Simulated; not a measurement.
The reference is Sr in the fcc (Cu type) structure (space group Fm-3m, No. 225; a = 6.105 Å; relaxed with 0.1 eV smearing). Axes: x, y, z lie along the cube axes.

The values are results of r2SCAN, no spin-orbit coupling, earlier PAW set, not measurements.

Perturbation: uniaxial strain ε_zz = −2.05 %, all other strain components held at zero, atoms relaxed at fixed cell.

**Question.** Predict the stress tensor and what it implies for the stiffness.

**Answer.** Stress of the strained cell less that of the base (GPa, compression positive):
```
    0.2     0.0     0.0
    0.0     0.2     0.0
    0.0     0.0     0.3
```

Then −Δσ_ii/ε with ε = -0.0205 gives secant stiffness values (nonlinear terms included at this strain): C33 ≈ 15 GPa.

No phonon test of stability was made.
